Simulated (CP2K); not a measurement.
# How far to go with shifted k-point meshes: Ge (R-3m, 2 atoms in the cell)

```
Ge
1.0
    4.02081     0.00000     0.00000
    2.01041     3.48213     0.00000
    2.01041     1.16071     3.28298
Ge
2
Direct
  0.00508   0.00508   0.00508
  0.25000   0.25000   0.25000
```

Level of theory: PBE, GPW, DZVP-MOLOPT-SR-GTH basis, GTH-PBE potentials (GTH_POTENTIALS) run with CP2K 2026.2.

Base settings: CUTOFF = 400 Ry; REL_CUTOFF = 50 Ry; SMEAR/METHOD = FERMI_DIRAC; ELECTRONIC_TEMPERATURE = 116.05 K; KPOINTS/SCHEME = MONKHORST-PACK 7 7 7; XC_FUNCTIONAL = PBE; Ge/BASIS_SET = DZVP-MOLOPT-SR-GTH; Ge/POTENTIAL = GTH-PBE-q4; METHOD = GPW; EPS_DEFAULT = 1e-10.

Only quantities that move along the ladder and can be compared are tabulated.

The starting cell has typed, rounded lattice constants, without a prior relaxation at this level. Its lattice was rescaled by up to half a per cent. One atom was moved a little off its site on purpose. Values carry the incompleteness of an atom-centred basis. In the base run, with a pressure of about 3 GPa the cell is away from its equilibrium volume at this level.

| KPOINTS/SCHEME | free energy less the last step's (meV/atom) | pressure (GPa) | largest difference of a force vector from the last step's (eV/Å) |
|---|---|---|---|
| MONKHORST-PACK 2 2 2 | 110.55 | 3.37 | 0.676 |
| MACDONALD 3 3 3 0.1666666667 0.1666666667 0.1666666667 | 18.09 | 3.16 | 0.095 |
| MONKHORST-PACK 4 4 4 | 5.71 | 3.22 | 0.026 |
| MACDONALD 5 5 5 0.1 0.1 0.1 | 2.69 | 3.27 | 0.046 |
| MONKHORST-PACK 6 6 6 | 1.54 | 3.30 | 0.041 |
| MACDONALD 7 7 7 0.07142857143 0.07142857143 0.07142857143 | 0.96 | 3.32 | 0.032 |
| MONKHORST-PACK 8 8 8 | 0.63 | 3.33 | 0.024 |
| MACDONALD 9 9 9 0.05555555556 0.05555555556 0.05555555556 | 0.43 | 3.33 | 0.017 |
| MONKHORST-PACK 10 10 10 | 0.30 | 3.34 | 0.013 |
| MACDONALD 11 11 11 0.04545454545 0.04545454545 0.04545454545 | 0.21 | 3.34 | 0.009 |
| MONKHORST-PACK 12 12 12 | 0.15 | 3.34 | 0.007 |
| MACDONALD 13 13 13 0.03846153846 0.03846153846 0.03846153846 | 0.11 | 3.35 | 0.005 |
| MONKHORST-PACK 14 14 14 | 0.08 | 3.35 | 0.004 |
| MONKHORST-PACK 16 16 16 | 0.04 | 3.35 | 0.002 |
| MONKHORST-PACK 18 18 18 | 0.02 | 3.35 | 0.001 |
| MONKHORST-PACK 20 20 20 | 0.01 | 3.35 | 0.001 |
| MONKHORST-PACK 22 22 22 | 0.00 | 3.35 | 0.000 |

Coarsest KPOINTS/SCHEME that holds the free energy within 2 meV/atom of the last step, with all finer ones: MONKHORST-PACK 6 6 6; the step before is off by 2.7 meV/atom.

Coarsest KPOINTS/SCHEME that holds the pressure within 0.05 GPa of the last step, with all finer ones: MACDONALD 7 7 7 0.07142857143 0.07142857143 0.07142857143; the step before is off by 0.05 GPa.

Coarsest KPOINTS/SCHEME that holds the forces within 0.02 eV/Å of the last step, with all finer ones: MACDONALD 9 9 9 0.05555555556 0.05555555556 0.05555555556; the step before is off by 0.024 eV/Å.
